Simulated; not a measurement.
SrTe (Pm-3m, No. 221, 2 atoms in the cell; start mp-10653; a measured phase of this formula has another space group), treated with dielectric-dependent PBEsol hybrid (PAW).

Numerical settings: plane-wave cutoff 460 eV, 6×6×6 k mesh, Fermi–Dirac smearing 0.01 eV, scalar-relativistic PAW data made under PBE.

Cell (relaxed with PBEsol):

```cif
data_SrTe
_chemical_formula_sum 'Sr1 Te1'
_space_group_name_H-M_alt 'Pm-3m'
_space_group_IT_number 221
_space_group_name_Hall '-P 4 2 3'
_cell_length_a 4.01475
_cell_length_b 4.01475
_cell_length_c 4.01475
_cell_angle_alpha 90.000
_cell_angle_beta 90.000
_cell_angle_gamma 90.000
loop_
_atom_site_label
_atom_site_type_symbol
_atom_site_symmetry_multiplicity
_atom_site_Wyckoff_symbol
_atom_site_fract_x
_atom_site_fract_y
_atom_site_fract_z
_atom_site_occupancy
Sr1 Sr 1 a 0.00000 0.00000 0.00000 1
Te1 Te 1 b 0.50000 0.50000 0.50000 1
```

Task: Give the computed band gap and Γ–Γ gap.

Result: 
- band gap: 0.90 eV (on the SCF k mesh)
- Γ–Γ gap: 2.13 eV

Spin–orbit coupling is not included; with these elements it can move the gap by several tenths of an eV or more.

The computed numbers hold no vibrational or temperature effects.

It cost around 12 core-minutes (rough) of CPU time.

A start named mp-… is a Materials Project structure, which need not be a measured phase.
